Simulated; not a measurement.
For CsCl-type SrTe (model structure), PBEsol (plane waves, PAW) gives:

```
Quantity                    Result
------------------  --------------
lattice constant a         4.014 Å
formation enthalpy  -1.532 eV/atom
```

Task: What does r²SCAN (PAW) give for the same quantities?

Result: 
- lattice constant a: 4.079 Å (rises by 1.6 %)
- formation enthalpy: -1.774 eV/atom (moves by -0.242 eV/atom)

Changes are worked out from the printed values.

Unless a cell is named, each level is at its own relaxed cell (PBEsol 32.33, r²SCAN 33.92 Å³/atom).

Levels without +SOC leave out spin–orbit coupling, which shifts energies and cells of such heavy elements.

The program's density-functional and Hartree–Fock values are scalar-relativistic unless marked +SOC, with PAW data made under PBE.

A model structure was made by putting elements into a prototype or built by hand; it is no filed structure, need not be a known phase, and can be a saddle point held by its symmetry.
